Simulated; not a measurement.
# SnS$_{2}$ (space group P6_3mc, No. 186; a cell from a computed database, its experimental status unchecked; layered, stacked along the Cartesian z axis)

```xyz
6
Lattice="3.6684 0.0000 0.0000 -1.8342 3.1770 0.0000 0.0000 0.0000 11.6502" Properties=species:S:1:pos:R:3 pbc="T T T"
Sn     0.0000     2.1180     7.2823
Sn     1.8342     1.0590     1.4572
S      1.8342     1.0590     8.7598
S      0.0000     2.1180     2.9347
S      0.0000     0.0000    11.6271
S      0.0000     0.0000     5.8020
```

Computed with PBE-D3(BJ), no spin-orbit coupling, earlier PAW set. Γ-centred 10×10×3 mesh, Fermi–Dirac width 0.05 eV.

The volume per atom comes out as 22.63 Å³ and the density is 4.47 g/cm³. The band gap comes out as 1.07 eV, indirect, K–Γ (87 % along) → M. The total energy is -2610.158 eV/atom (σ→0; compares only within this code and set-up).

Semilocal Kohn–Sham gaps tend to fall short of experiment. Stability against distortions was not tested.
